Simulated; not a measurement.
A structure of WTe2 on PtS2 (PtS2 octahedral (1T); WTe2 trigonal-prismatic (1H), a metastable form; layers strained to one cell) off equilibrium:

```
CELL_PARAMETERS angstrom
      3.54132     0.00000     0.00000
     -1.77066     3.06688     0.00000
      0.00000     0.00000    27.18000
ATOMIC_POSITIONS crystal
  S  0.66667 0.33333 0.33113
  Pt 0.00000 0.00000 0.37638
  S  0.33333 0.66667 0.42163
  Te 0.33333 0.66667 0.53569
  W  0.66667 0.33333 0.60228
  Te 0.33333 0.66667 0.66887
```

The numbers are results of PBE+D3(BJ) (plane waves to 420 eV, PAW), not measurements. Spin–orbit coupling is left out. Its k-point mesh 9×9×1, Fermi–Dirac width 0.01 eV. A dipole correction is on.

Problem. What forces act on the atoms (eV/Å, in the order given)?

Solution. 
```
atom     Fx     Fy      Fz
----  -----  -----  ------
S1    0.000  0.000  -0.154
Pt2   0.000  0.000  -0.113
S3    0.000  0.000  -0.427
Te4   0.000  0.000   0.564
W5    0.000  0.000   0.116
Te6   0.000  0.000   0.014
```
